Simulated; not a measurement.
The reference is MoS2 in the 2H-MoS2 type structure (space group P6_3/mmc, No. 194; a = 3.1730 Å, c = 12.4366 Å; layered, stacked along the Cartesian z axis).

Structures relaxed with r2SCAN+rVV10/PAW, without spin-orbit coupling.

Base:

Simulated powder pattern, Cu Kα1, λ = 1.54056 Å (kinematic, ideal powder, no thermal factors, no anomalous dispersion; the 8 strongest lines at most, above 2 %, up to 2θ = 90°):

| 2θ (°) | I/Imax (%) | hkl |
|---|---|---|
| 14.23 | 100 | (002) |
| 32.56 | 28 | (100) |
| 33.37 | 15 | (101) |
| 35.69 | 15 | (102) |
| 39.30 | 75 | (103) |
| 49.38 | 37 | (105) |
| 58.09 | 19 | (110) |
| 60.14 | 13 | (112) |

It is then changed as follows: every S is replaced by Se, then cell and atoms are relaxed.

**Question.** Where do the lines fall after the change?

**Answer.** 
Simulated powder pattern, Cu Kα1, λ = 1.54056 Å (kinematic, ideal powder, no thermal factors, no anomalous dispersion; the 8 strongest lines at most, above 2 %, up to 2θ = 90°):

| 2θ (°) | I/Imax (%) | hkl |
|---|---|---|
| 13.52 | 55 | (002) |
| 31.22 | 40 | (100) |
| 37.55 | 100 | (103) |
| 46.99 | 48 | (105) |
| 55.56 | 30 | (110) |
| 69.00 | 16 | (203) |
| 75.66 | 11 | (205) |
| 82.97 | 19 | (118) |

The indices refer to each structure's own conventional cell; one index is shown for lines that coincide.

Whether these cells are dynamically stable was not tested.
